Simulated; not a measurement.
Start from CaF₂ in the fluorite structure (space group Fm-3m, No. 225; a = 5.421 Å).

Perturbation: hydrostatic tension (pressure −2 GPa).

Levels (PAW): PBEsol (420 eV, scalar-relativistic without spin-orbit coupling); PBEsol+SOC (420 eV, with spin-orbit coupling).

The geometry is relaxed with PBEsol.

| Quantity | Result |
|---|---|
| PBEsol smallest direct gap | 7.36 eV |
| PBEsol lowest conduction level above the VBM at special points | Γ 7.11 eV; X 8.03 eV; K 8.29 eV; U 8.29 eV |
| PBEsol gap character | indirect, X → Γ |

Question: Predict the smallest direct gap, lowest conduction level above the VBM at special points and gap character from PBEsol+SOC.

Answer: The smallest direct gap shrinks by 0.02 eV, from 7.36 eV to 7.34 eV; the lowest conduction level above the VBM at special points remains Γ 7.11 eV; X 8.03 eV; K 8.29 eV; U 8.29 eV; the gap character stays indirect, X → Γ.

Single points use the geometry relaxed with PBEsol. Differences between runs with and without spin-orbit coupling are approximate. Load acts through the strain it causes; cell and atoms are relaxed under it. No phonon test of stability was made.
